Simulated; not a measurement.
Start from HgS in the zinc blende structure (space group F-43m, No. 216).

```yaml
crystal:
  lattice:
    - [0.00000, 2.99579, 2.99579]
    - [2.99579, 0.00000, 2.99579]
    - [2.99579, 2.99579, 0.00000]
  atoms:
    - { symbol: Hg, position: [0.00000, 0.00000, 0.00000] }
    - { symbol: S, position: [0.25000, 0.25000, 0.25000] }
```

Cartesian axes are those of the cell as printed.

Level of theory: PBE (PAW; 420 eV plane waves; spin-orbit coupling left out).

Before the change:

```
Property                        Result
-----------------------------  -------
Shortest interatomic distance  2.594 Å
```

Perturbation: tensor shear ε_xy = +0.86 % (engineering shear γ = 0.0172), atoms relaxed at fixed cell.

Question: How does this affect the shortest interatomic distance and energy relative to the base?

Answer: The shortest interatomic distance is nearly the same (2.594 Å against 2.595 Å); the energy increases by 0.6 meV/atom.

The cells carry an imposed strain or load. Whether these cells are dynamically stable was not tested. All final runs are without spin polarisation.
